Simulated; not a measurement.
Start from BaTe in the rock salt structure (space group Fm-3m, No. 225; a = 6.9414 Å). Axes: x, y, z lie along the cube axes.

Structures relaxed with Kohn–Sham DFT with the PBEsol functional, run with PAW and 420 eV plane waves, no SOC.

Base:

Simulated powder pattern, Cu Kα1, λ = 1.54056 Å (kinematic, ideal powder, no thermal factors, no anomalous dispersion; the 14 strongest lines at most, above 2 %, up to 2θ = 90°):

| 2θ (°) | I/Imax (%) | hkl |
|---|---|---|
| 25.65 | 100 | (200) |
| 36.58 | 78 | (220) |
| 45.21 | 29 | (222) |
| 52.70 | 14 | (400) |
| 59.51 | 37 | (420) |
| 65.86 | 28 | (422) |
| 77.77 | 8.6 | (440) |
| 83.49 | 18 | (442) |
| 89.15 | 13 | (620) |

After one change:

Simulated powder pattern, Cu Kα1, λ = 1.54056 Å (kinematic, ideal powder, no thermal factors, no anomalous dispersion; the 14 strongest lines at most, above 2 %, up to 2θ = 90°):

```tsv
2θ (°)	I/Imax (%)
24.89	100
25.83	46
35.48	40
36.17	75
44.41	42
51.06	14
57.61	19
58.08	19
59.50	17
64.16	28
65.50	13
76.76	8.3
80.95	7.2
82.17	14
```

Q: Name the change that was made.
(A) biaxial strain +2.00 %, plane normal [001], relaxed out of plane
(B) biaxial strain −2.50 %, plane normal [001], relaxed out of plane
(C) biaxial strain +3.00 %, plane normal [001], relaxed out of plane
(D) biaxial strain +2.50 %, plane normal [001], relaxed out of plane

A: C, biaxial strain +3.00 %, plane normal [001], relaxed out of plane. Its volume per atom is 44.05 Å³ against 41.81 Å³, and its space group is I4/mmm (No. 139).

Whether these cells are dynamically stable was not tested.
